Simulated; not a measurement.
## GeS (model structure, started from the NiAs type, P6₃/mmc, No. 194, 4 atoms in the cell): properties by level of theory

```json
[
 {"level (code)": "PBE", "equilibrium lattice constant a (Å)": "3.772", "c axis length (Å)": "6.714", "formation enthalpy (eV/atom)": "…"},
 {"level (code)": "PBEsol", "equilibrium lattice constant a (Å)": "3.657", "c axis length (Å)": "6.703", "formation enthalpy (eV/atom)": "…"},
 {"level (code)": "PBE-D3(BJ)", "equilibrium lattice constant a (Å)": "3.681", "c axis length (Å)": "6.720", "formation enthalpy (eV/atom)": "-0.200"}
]
```

**Question.** Fill in the missing entries.

**Answer.** 
- PBE, formation enthalpy (eV/atom): -0.127
- PBEsol, formation enthalpy (eV/atom): -0.179

Caveats: a distance lies near a switch of the dispersion term, which can move the cell (PBE-D3(BJ)). The program's density-functional and Hartree–Fock values are scalar-relativistic unless marked +SOC, with PAW data made under PBE.

Computed values are for the static lattice.

A model structure was made by putting elements into a prototype or built by hand; it is no filed structure, need not be a known phase, and can be a saddle point held by its symmetry.
